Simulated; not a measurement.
Levels about the gap of amorphous Hf$_{18}$O$_{36}$Ag (55 atoms in a cell of 724 Å³, 8.93 g/cm³; zone centre alone, so wide bands show as single levels with stretches between that a denser mesh fills), at the geometry that PBE relaxed, where it gives 0.1 GPa on a denser mesh. The participation number counts the atoms over which a state spreads; weights are charges in smoothed Voronoi cells. The levels come from a single point, so bond lengths are those of that geometry. Method of the levels: PBE, scalar-relativistic without spin-orbit coupling. Sampling: the zone centre alone; Fermi-Dirac width 0.02 eV; collinear spin, started from a total moment of 1 μB (at the end a net moment of 1.0 μB). In the spin-polarised cell the level spacing at the Fermi energy can part levels of unlike spin. Here it does: the spacing of 0.46 eV lies between a filled spin-up and an empty spin-down level, and is a value of this cell at the zone centre alone.

It comes from a melt-quench run on a machine-learned potential (CHGNet), relaxed afterwards by DFT. O atoms were pushed apart under 1.9 Å during the dynamics, to hinder bonds among them. The hot cell started wider than the set density and was brought back towards it in steps. It is the lowest in DFT energy of 2 quenches. It is a model cell: composition and starting density were chosen by hand, and all elements were melted together. No dispersion term was used. Its density started from a set value of 9.04 and ended at 8.93 g/cm³. The simulated quench (nominally 380 K/ps over its main leg) is rapid and tends to freeze in more defects than a deposited or slowly cooled glass has. One small periodic cell is one sample of the glass; other quenches scatter about these values. The volume was free in the relaxation, at fixed shape. Stress components on the final sampling reach 1.4 GPa. On a 2×2×2 Γ-centred mesh force components of up to 0.20 eV/Å stay, since the relaxation ran on the zone centre alone.

```
E - E(highest filled), eV  filling  spin  participation number        largest on  weight O  weight Hf  weight Ag
-------------------------  -------  ----  --------------------  ----------------  --------  ---------  ---------
-2.64                       filled    up                  14.1  Ag, 3 neighbours      0.80       0.04       0.15
-2.62                       filled    dn                  13.7   O, 3 neighbours      0.82       0.05       0.14
-2.52                       filled    up                   8.6   O, 3 neighbours      0.79       0.04       0.17
-2.49                       filled    up                   5.7  Ag, 3 neighbours      0.63       0.04       0.34
-2.49                       filled    dn                   8.8  Ag, 3 neighbours      0.73       0.04       0.23
-2.43                       filled    dn                   4.9  Ag, 3 neighbours      0.58       0.03       0.39
0.00                        filled    up                   8.3  Ag, 3 neighbours      0.44       0.26       0.30
0.46                         empty    dn                   9.8  Ag, 3 neighbours      0.45       0.27       0.28
1.54                         empty    up                  22.2  Hf, 7 neighbours      0.42       0.55       0.03
1.61                         empty    dn                  24.2  Hf, 7 neighbours      0.40       0.57       0.03
1.71                         empty    up                  21.0  Hf, 7 neighbours      0.39       0.61       0.01
1.74                         empty    dn                  20.4  Hf, 7 neighbours      0.38       0.62       0.00
1.75                         empty    up                  30.1  Hf, 6 neighbours      0.37       0.62       0.01
1.77                         empty    dn                  31.0  Hf, 6 neighbours      0.37       0.62       0.01
```

Most localised among these is the filled level at -2.43 eV, on a Ag atom, which has 3 neighbours (O 2.46 Å, O 2.49 Å, Hf 3.05 Å).
